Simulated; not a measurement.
# fcc Al (1 1 1) on wurtzite GaN (0 0 1), 1 Se added to 3 surface sites at each interface (film strained to the substrate, faces as cut)

A periodic stack without vacuum, fcc Al (1 1 1) on wurtzite GaN (0 0 1), 1 Se added to 3 surface sites at each interface (film strained to the substrate, faces as cut): substrate slab Ga18N18, film Al16Se2, surface cells [[-1, 1], [-1, -2]] and [[0, -2], [2, 0]], film strained by -2.5 and -2.5 %, faces Ga/N and Al/Al as cut (like faces can put a slab off its formula).

The start was prepared with a machine-learned potential, and the result is one local minimum, with the in-plane cell held and forces under 0.04 eV/Å; the film can end far from its bulk form.

The numbers are results of PBE (plane waves to 420 eV, PAW), not measurements. Scalar-relativistic, without spin–orbit coupling; the runs are not spin-polarised; PBE gaps are too small against experiment. Its k-point mesh 6×6×1, Fermi–Dirac width 0.05 eV.

| Item | Value |
|---|---|
| interface area | 26.9 Å² |
| period | 29.28 Å |
| gaps between the outermost planes at the two interfaces | 0.62 and 1.32 Å |
| Al–N contacts across the interfaces within 1.22 times the sum of covalent radii | 3, mean 1.87 Å |
| N–Se contacts across the interfaces within 1.22 times the sum of covalent radii | 3, mean 1.81 Å |
| Ga–Se contacts across the interfaces within 1.22 times the sum of covalent radii | 2, mean 2.57 Å |
| estimate of the barrier | withheld, since the two interfaces are unlike |
| slope of the mean potential energy in the substrate | +3.2 MV/cm × e |

```yaml
crystal:
  lattice:
    - [5.57344, 0.00070, 0.11189]
    - [-2.78600, 4.82691, -0.12206]
    - [1.52721, -2.28484, 29.35364]
  atoms:
    - { symbol: Ga, position: [0.99263, 0.24587, 0.03262] }
    - { symbol: Ga, position: [0.43456, 0.13521, 0.03253] }
    - { symbol: Ga, position: [0.69597, 0.68744, 0.02975] }
    - { symbol: Ga, position: [0.35915, 0.40807, 0.12242] }
    - { symbol: Ga, position: [0.69135, 0.07262, 0.12238] }
    - { symbol: Ga, position: [0.02774, 0.73876, 0.11949] }
    - { symbol: N, position: [0.02788, 0.39020, 0.09919] }
    - { symbol: N, position: [0.36520, 0.06467, 0.09906] }
    - { symbol: N, position: [0.69296, 0.72732, 0.09916] }
    - { symbol: N, position: [0.35339, 0.44466, 0.18933] }
    - { symbol: N, position: [0.68642, 0.11085, 0.18931] }
    - { symbol: N, position: [0.02073, 0.77694, 0.18771] }
    - { symbol: Ga, position: [0.01778, 0.45811, 0.21106] }
    - { symbol: Ga, position: [0.34957, 0.12170, 0.21109] }
    - { symbol: Ga, position: [0.68633, 0.78991, 0.21102] }
    - { symbol: Ga, position: [0.34217, 0.50649, 0.30060] }
    - { symbol: Ga, position: [0.67558, 0.17351, 0.30059] }
    - { symbol: Ga, position: [0.00833, 0.83990, 0.30077] }
    - { symbol: N, position: [0.01111, 0.49475, 0.27831] }
    - { symbol: N, position: [0.34376, 0.16023, 0.27833] }
    - { symbol: N, position: [0.67810, 0.82755, 0.27829] }
    - { symbol: N, position: [0.33532, 0.54362, 0.36790] }
    - { symbol: N, position: [0.66906, 0.21188, 0.36788] }
    - { symbol: N, position: [0.00059, 0.87722, 0.36788] }
    - { symbol: Ga, position: [0.00088, 0.55812, 0.39025] }
    - { symbol: Ga, position: [0.33186, 0.22140, 0.39021] }
    - { symbol: Ga, position: [0.66536, 0.89061, 0.39026] }
    - { symbol: Ga, position: [0.32537, 0.60683, 0.47960] }
    - { symbol: Ga, position: [0.65624, 0.27529, 0.47972] }
    - { symbol: Ga, position: [0.98783, 0.93850, 0.48057] }
    - { symbol: N, position: [0.99563, 0.59708, 0.45753] }
    - { symbol: N, position: [0.32323, 0.25665, 0.45746] }
    - { symbol: N, position: [0.65788, 0.92944, 0.45755] }
    - { symbol: N, position: [0.32330, 0.59039, 0.54562] }
    - { symbol: N, position: [0.70064, 0.36984, 0.54590] }
    - { symbol: N, position: [0.92159, 0.96973, 0.54744] }
    - { symbol: Al, position: [0.99154, 0.49769, 0.66049] }
    - { symbol: Al, position: [0.50930, 0.54982, 0.66181] }
    - { symbol: Al, position: [0.98049, 0.32548, 0.56851] }
    - { symbol: Al, position: [0.45896, 0.03493, 0.66448] }
    - { symbol: Al, position: [0.31635, 0.24472, 0.74426] }
    - { symbol: Al, position: [0.81993, 0.23395, 0.74085] }
    - { symbol: Al, position: [0.32034, 0.73515, 0.74307] }
    - { symbol: Al, position: [0.83219, 0.74578, 0.73820] }
    - { symbol: Al, position: [0.64926, 0.94657, 0.82222] }
    - { symbol: Al, position: [0.14379, 0.94600, 0.82205] }
    - { symbol: Al, position: [0.65112, 0.45046, 0.82057] }
    - { symbol: Al, position: [0.14883, 0.45618, 0.82632] }
    - { symbol: Al, position: [0.96400, 0.65545, 0.90987] }
    - { symbol: Al, position: [0.47425, 0.65409, 0.90794] }
    - { symbol: Al, position: [0.96671, 0.14702, 0.90416] }
    - { symbol: Al, position: [0.46949, 0.15094, 0.90103] }
    - { symbol: Se, position: [0.64309, 0.65273, 0.56871] }
    - { symbol: Se, position: [0.20510, 0.66476, 0.98466] }
```
